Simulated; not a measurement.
**TiB2, point defects**

Start from a 24-atom supercell of TiB2 (space group P6/mmm, No. 191; a = 3.017 Å, c = 3.185 Å) at its relaxed geometry.

One neutral defect a cell, atoms relaxed at fixed cell.

Method: DFT with PBEsol, PAW potentials and a 420 eV plane-wave cutoff, scalar-relativistic without spin-orbit coupling, earlier PAW set.

```tsv
change	largest displacement of a host atom from its site in the perfect cell	pressure
perfect supercell	–	0.0 GPa
Ca on a Ti site	0.06 Å	10.3 GPa
H interstitial (started 1.59 Å from the nearest host atom)	0.06 Å	3.7 GPa
B vacancy	0.04 Å	-0.6 GPa
B put on a Ti site (antisite; this B relaxes far off the site's centre, to 1.83 Å from its nearest B atoms)	0.13 Å	-1.0 GPa
```

The cell is small, so the values are those of an ordered compound at a high defect concentration; dilute-limit values will differ. A case with no gap was solved on a k-mesh chosen for an insulator, which is coarse for it. All final runs are without spin polarisation.
